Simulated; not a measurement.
A one-dimensional Na body, 25 atoms a period, stretched and compressed along its axis from its relaxed period of 3.843 Å, atoms relaxed at -3, +3 and +6 %. At ±1.5 % the forces on the atoms were small enough that the relaxation left them at their unstrained positions across the axis, so the axial forces there are those of a body that has not narrowed or widened.

```xyz
25
Lattice="24.0000 0.0000 0.0000 0.0000 24.0000 0.0000 0.0000 0.0000 3.8433" Properties=species:S:1:pos:R:3 pbc="T T T"
Na     5.9025     5.9025     1.9216
Na     5.4656     9.9123     1.9216
Na     5.4656    14.0877     1.9216
Na     5.9025    18.0975     1.9216
Na     9.9123     5.4656     1.9216
Na     7.9519     7.9519     0.0000
Na     9.9739     9.9739     1.9216
Na     7.6803    12.0000     0.0000
Na     9.9739    14.0261     1.9216
Na     7.9519    16.0481     0.0000
Na     9.9123    18.5344     1.9216
Na    14.0877     5.4656     1.9216
Na    12.0000     7.6803     0.0000
Na    14.0261     9.9739     1.9216
Na    12.0000    12.0000     0.0000
Na    14.0261    14.0261     1.9216
Na    12.0000    16.3197     0.0000
Na    14.0877    18.5344     1.9216
Na    18.0975     5.9025     1.9216
Na    16.0481     7.9519     0.0000
Na    18.5344     9.9123     1.9216
Na    16.3197    12.0000     0.0000
Na    18.5344    14.0877     1.9216
Na    16.0481    16.0481     0.0000
Na    18.0975    18.0975     1.9216
```

Level of theory: PBE (plane waves to 420 eV, PAW). Mesh 1×1×16. No spin polarisation. It repeats along c; a and b span vacuum. A hypothetical model. It keeps the symmetry and period of its start, so it need not be a minimum against all distortions. Buckling under compression is shut out by symmetry and the short period. Energies are free energies at a Fermi–Dirac width of 0.05 eV, from the unstrained cell.

```tsv
strain (%)	energy (meV a period)	axial force (nN)
-3.0	___	___
-1.5	+9	-0.51
0.0	0	+0.01
+1.5	+8	+0.45
+3.0	+23	+0.65
+6.0	___	___
```

**Question.** What belongs in the gaps?

**Answer.** 
- -3.0, energy (meV a period): +28
- -3.0, axial force (nN): -0.91
- +6.0, energy (meV a period): +93
- +6.0, axial force (nN): +1.22
